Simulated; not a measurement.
Data:

```
AlN
1.0
    0.01779     2.18718     2.18718
    2.18718     0.01779     2.18718
    2.18718     2.18718     0.01779
Al N
1 1
Direct
  0.00059   0.00059   0.00059
  0.24941   0.24941   0.24941
```

These are r2SCAN with spin-orbit coupling, rigid bands (plane waves, PAW) values and carry that method's errors. Condition of this run: biaxial stress in (111) of 4.5 GPa (compression positive) (the target of the relaxation). Cell: cell and atoms relaxed with PBEsol, then loaded as said.

### Question
Predict the electron conductivity mass (n e² τ/σ) at 300 K, by direction if it differs.

### Answer
0.38 mₑ.

### Question
Predict the hole conductivity mass (n e² τ/σ) at 300 K, with σ averaged over directions.

### Answer
1.37 mₑ. This average hides a strong anisotropy: the holes are much heavier along [111] than across it.

### Question
And the band gap?

### Answer
3.90 eV at this level; semilocal functionals usually fall short of the measured gap.

Rigid bands, one relaxation time for all states, no polarons. Geometry: cell and atoms relaxed with PBEsol.

AlN under load (space group R3m) is not the form stable at room temperature and pressure; it is a metastable, high-pressure, high- or low-temperature or hypothetical form.
